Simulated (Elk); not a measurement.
# Short convergence ladders for Ni (Fm-3m, 1 atom in the cell)

```xyz
1
Lattice="0.0000 1.7547 1.7547 1.7547 0.0000 1.7547 1.7547 1.7547 0.0000" Properties=species:S:1:pos:R:3 pbc="T T T"
Ni     0.0000     0.0000     0.0000
```
Moments meant for the start (each program seeds them in its own way; μB, in the order of the atoms Ni): 1.0.

Base method: PBE, all-electron FP-LAPW, Elk's shipped species files, default APW+lo basis (Elk).

Base settings: xctype = 20; spinpol = true; swidth = 0.00367493 Ha; ngridk = 12 12 12; reducebf = 0.7; nempty = 8 per atom; maxscl = 100; bfcmt = [[0.0, 0.0, -1.0]].

**The width of Gaussian smearing**

In this ladder: ngridk = 20 20 20; stype = 0.

Narrow widths need finer meshes than wide ones, so the last steps can hold mesh noise.

Only quantities that move along the ladder and can be compared are tabulated; pressure and forces are left out, as mesh noise rules them at narrow widths.

Wide smearing itself weakens the moment and at the widest step quenches it, so the energy steps include this loss of magnetism.

| swidth | total energy (no entropy term) less the last step's (meV/atom) | net moment (μB/atom) |
|---|---|---|
| 0.0367493 Ha | 306.52 | 0.001 |
| 0.0183747 Ha | 107.18 | 0.463 |
| 0.0110248 Ha | 34.82 | 0.616 |
| 0.00734986 Ha | 15.68 | 0.631 |
| 0.00367493 Ha | 3.49 | 0.637 |
| 0.00183747 Ha | 0.00 | 0.642 |

Widest swidth that holds the net moment within 0.05 μB/atom of the last step, with all finer ones: 0.0110248 Ha; the step before is off by 0.18 μB/atom.

Widest swidth that holds the total energy (no entropy term) within 5 meV/atom: not settled: the last two steps still differ by 3.5 meV/atom, over half the tolerance, so the ladder does not show it.

**The number of bands**

In spin-polarised runs Elk builds the final states from the bands of a first, spin-independent step, so empty bands act as a basis here and change the energy and moment.

The mesh stays at the base's, so the ladder's end is converged at best in this setting alone.

Only quantities that move along the ladder and can be compared are tabulated.

```csv
nempty,free energy less the last step's (meV/atom),net moment (μB/atom)
1 per atom,10.26,0.591
2 per atom,6.76,0.608
3 per atom,4.83,0.617
5 per atom,3.20,0.625
9 per atom,1.27,0.634
15 per atom,0.60,0.637
31 per atom,0.00,0.638
```

Coarsest nempty that holds the net moment within 0.02 μB/atom of the last step, with all finer ones: 5 per atom; the step before is off by 0.022 μB/atom.

State of the free energy at the end of the ladder: still drifting one way, by 1.3 meV/atom over the last two steps, so the last step is no safe reference.

**The setting nempty**

The mesh stays at the base's, so the ladder's end is converged at best in this setting alone.

Only quantities that move along the ladder and can be compared are tabulated.

| nempty | free energy less the last step's (meV/atom) | net moment (μB/atom) |
|---|---|---|
| 4 per atom | 4.20 | 0.621 |
| 8 per atom | 1.68 | 0.632 |
| 16 per atom | 0.53 | 0.638 |
| 30 per atom | 0.00 | 0.638 |

Coarsest nempty that holds the net moment within 0.01 μB/atom of the last step, with all finer ones: 8 per atom; the step before is off by 0.018 μB/atom.

Coarsest nempty that holds the free energy within 2 meV/atom of the last step, with all finer ones: 8 per atom; the step before is off by 4.2 meV/atom.

On the base run: the starting cell has typed, rounded lattice constants, without a prior relaxation at this level. Its lattice was rescaled by up to half a per cent. With one magnetic atom in the cell only a parallel order is possible. Values depend on the basis (sphere radii, cutoffs, local orbitals), which need not be converged.

Left out of this page: 2 runs of the series outside the window shown, repeating another row's setting, or not comparable.
